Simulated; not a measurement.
# How far PBE and r2SCAN part for CdTe, strain tensor (xx, yy, zz, yz, xz, xy) = (−0.78, +0.04, +0.87, +0.51, +0.16, −0.32) %

Start from CdTe in the zinc blende structure (space group F-43m, No. 216; a = 6.618 Å). Axes: x, y, z lie along the cube axes.

(Cell as relaxed with PBE.)

Levels (PAW): PBE (420 eV, without spin-orbit coupling); r2SCAN (500 eV, scalar-relativistic without spin-orbit coupling).

Each level relaxes its own structure.

```
base                      PBE    r2SCAN
-------------------  --------  --------
volume per atom      36.23 Å³  35.25 Å³
lattice parameter a   6.618 Å   6.558 Å
band gap              0.59 eV   1.17 eV
```

Now apply this change: strain tensor (xx, yy, zz, yz, xz, xy) = (−0.78, +0.04, +0.87, +0.51, +0.16, −0.32) %, atoms relaxed at fixed cell.

| quantity | PBE | r2SCAN |
|---|---|---|
| shortest interatomic distance | 2.862 Å | 2.837 Å |
| pressure (mean of the normal stresses, compression positive) | -0.04 GPa | -0.05 GPa |
| energy relative to the base (free energy F) | +0.6 meV/atom | +0.6 meV/atom |

PBE's shortest interatomic distance lies 0.025 Å above r2SCAN's (0.9 %); the two agree on the energy relative to the base. Neither level is exact; r2SCAN is the comparison here, not a measurement.

With Te present, leaving out spin-orbit coupling can change the band edges. Whether these cells are dynamically stable was not tested.
